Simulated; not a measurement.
A slab with vacuum along the third vector:

```xyz
22
Lattice="2.5255 0.0000 0.0000 -1.2627 4.1880 0.0000 0.0000 0.0000 27.5000" Properties=species:S:1:pos:R:3 pbc="T T T"
C      1.2626     2.0147     8.3468
C      1.2629     3.3264     8.6447
C      0.0002     3.8480     9.2527
C      1.2630     1.1417     9.5474
C      0.0001     1.5249    10.3804
C      0.0000     3.0405    10.6609
C      1.2627     3.4280    11.4588
C      0.0000     0.7628    11.7291
C      1.2628     1.1426    12.5371
C      1.2627     2.6643    12.8087
C      0.0000     3.0456    13.6157
C      1.2627     0.3809    13.8843
C      0.0000     0.7622    14.6913
C      0.0000     2.2839    14.9629
C      1.2627     2.6637    15.7709
C      0.0000    -0.0014    16.0412
C      1.2628     0.3861    16.8391
C      1.2626     1.9017    17.1196
C     -0.0003     2.2848    17.9526
C     -0.0002     3.7665    18.2473
C     -0.0002     0.1002    18.8553
C      0.0002     1.4119    19.1532
```

Model: 22-atom slab, 11.0 Å thick at the start, 10x6x1 mesh, Fermi-Dirac 0.025 eV, dipole correction, all atoms relaxed; held to the part of the start's symmetry that mesh and held atoms allow; no spin (no spin-polarised run to compare, though such a face may carry moments), no spin-orbit, no U. The slab shows no gap on its mesh.

Q: What surface energy (mean of both faces) does PBE give?

A: 5.97 J/m²

Q: Give the work function of the top face at the level PBE.

A: 5.70 eV

Q: What ionisation potential (bulk valence edge below the top vacuum level) does PBE give?

A: 6.98 eV
